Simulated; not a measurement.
**Cu3N: energy against volume**

Cu3N (anti-ReO3 type, Pm-3m, 12.879 Å³/atom and stress up to 0.01 GPa in the relaxed cell, cube axes along x, y and z) under an equal strain ε along all three axes. LDA in a plane-wave DFT program (PAW, default set), 420 eV, 13×13×13 Γ-centred mesh, Fermi-Dirac smearing 0.05 eV; ions are relaxed, or left where forces stay under 0.02 eV/Å, within the symmetry of each cell. Against the start cell, which lies near the measured one, the relaxed cell differs by -6.6 % in volume; the values below rest on it.

Here V stands for volume and E for E less E0.

```csv
volume (Å³/atom),E less E0 (meV/atom),pressure (GPa)
11.7539,?,?
12.1956,18.82,9.21
12.4205,8.21,5.87
12.6482,2.02,2.81
12.8786,0.00,0.00
13.1118,1.87,-2.57
13.3478,7.39,-4.92
13.5866,16.33,-7.05
```

### Question
Fit E against V with the third-order Birch-Murnaghan form, a cubic in V^(-2/3), and predict the withheld value at V = 11.7539.

### Answer
With u = V^(-2/3) - 0.182, the rows have u = 0.006740, 0.004455, 0.002210, 0.000007, -0.002158, -0.004284, -0.006372. Least squares gives E = -0.002 + 10.84·u + 408203·u² + 670934·u³. Residuals (row less fit): 0.000, 0.003, -0.003, 0.002, 0.001, 0.000, 0.001; standard error 0.003 (degrees of freedom: 3). Its minimum lies at u = -0.000013, so V0 = (0.181987)^(-3/2) = 12.88. There d²E/du² = 816400 and d³E/du³ = 4026000, so B0 = (4/9) × 12.88^(-7/3) × 816400 × 0.160218 = 149 GPa (the last factor turns the table's units into GPa), and B0' = 4 + (2/3) × 0.181987 × (4026000)/816400 = 4.6. B0' rests on the cubic coefficient alone and has a standard error of 0.1 from these residuals. At the withheld row, u = 0.011440, so E = -0.002 + 10.84 × 0.011440 + 408203 × 0.011440² + 670934 × 0.011440³ = 54.550 meV/atom. The calculation gives 54.49 meV/atom, 0.060 meV/atom below the prediction (0.1 % of the range of E in the table). The row lies outside the fitted rows, so this is an extrapolation. The scatter of the fitted rows lies at the last printed digit.

This level leaves no gap over 0.05 eV at strain -3.00, -1.80, -1.20, -0.60, 0.00, 0.60 %. The start is a measured cell from the literature; how it stands against other phases or cation orders wasn't checked. Other structures, which can take over under pressure, weren't tried. The same form fitted to the pressure column gives B0' = 4.6; series where the two differ by over 0.4 aren't shown. Rows are the converged runs of the series near zero and its far end, less any whose ions stayed unrelaxed beside relaxed ones; series whose fitted rows scatter by over a few per cent of the range, as at a crossing or softening among them, aren't shown in this form.
